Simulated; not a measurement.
A computed series for ZrN: response to strain

The parent structure is ZrN in the rock salt structure (space group Fm-3m, No. 225; a = 4.595 Å; relaxed with 0.1 eV smearing). Axes: x, y, z lie along the cube axes.

Strains are applied to the cell and any free atomic positions relax; under biaxial strain the out-of-plane vector relaxes too.

Computed with plane-wave PAW DFT at the PBE level (unnamed code 420 eV), without spin-orbit coupling.

Candidates:
(a) tensor shear ε_xz = −0.15 %
(b) biaxial strain +1.87 %, plane normal [001], relaxed out of plane
(c) uniaxial strain ε_zz = −2.21 %
(d) biaxial strain −1.04 %, plane normal [001], relaxed out of plane
(e) isotropic strain −5.87 %

Notes on the quantities. energy relative to the base: free energy F.

Task: Order them by energy relative to the base, highest first.

Result: (e) isotropic strain −5.87 % (+0.357 eV/atom), (b) biaxial strain +1.87 %, plane normal [001], relaxed out of plane (+15 meV/atom), (c) uniaxial strain ε_zz = −2.21 % (+11 meV/atom), (d) biaxial strain −1.04 %, plane normal [001], relaxed out of plane (+5.1 meV/atom), (a) tensor shear ε_xz = −0.15 % (0.0 meV/atom)

Whether these cells are dynamically stable was not tested. All final runs are without spin polarisation. An odd electron count without spin: ZrN.
